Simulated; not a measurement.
The reference is Si in the diamond structure (space group Fd-3m, No. 227; a = 5.470 Å).

The other end (x = 1) is Ge in the diamond structure (space group Fd-3m, No. 227): 23.91 Å³/atom, gap zero.

Method: PBE (plane waves to 420 eV, PAW, no spin-orbit coupling).

Base values:

```
Item                                        Result
-----------------------------  -------------------
Band gap                                   0.61 eV
Shortest interatomic distance           4.476 bohr
Valence-band top at Γ          0.00, 0.00, 0.00 eV
```

Now apply this change: Ge replaces 50.0 % of the Si, ordered in a cell of 8 atoms (starting symmetry Amm2) and fully relaxed.

Tabulated Pauling electronegativity and covalent radius: Si 1.90, 1.11 Å; Ge 2.01, 1.20 Å.

Starting cell:

```xyz
8
Lattice="0.0000 -2.8099 -2.8099 -5.6198 2.8099 -2.8099 5.6198 2.8099 -2.8099" Properties=species:S:1:pos:R:3 pbc="T T T"
Ge    -2.8099     2.8099    -2.8099
Ge     0.0000     2.8099    -5.6198
Ge     0.0000     0.0000    -2.8099
Si     2.8099     2.8099    -2.8099
Ge    -1.4049     1.4049    -4.2148
Si     1.4049     4.2148    -4.2148
Si     1.4049     1.4049    -1.4049
Si     4.2148     1.4049    -4.2148
```

Question: What does the calculation give for the band gap, shortest interatomic distance and valence-band top at Γ after the change?

Answer: The band gap falls by 0.147 eV to 0.47 eV; the shortest interatomic distance increases by 0.0514 bohr to 4.528 bohr; the valence-band top at Γ (three highest levels, from the VBM) goes from 0.00, 0.00, 0.00 eV to 0.00, -0.03, -0.04 eV.

These are small ordered cells, not random alloys; other orderings at the same x differ. No phonon test of stability was made. The zero or small gap of Ge can change with the level of theory.

The program is a code for electronic structure.
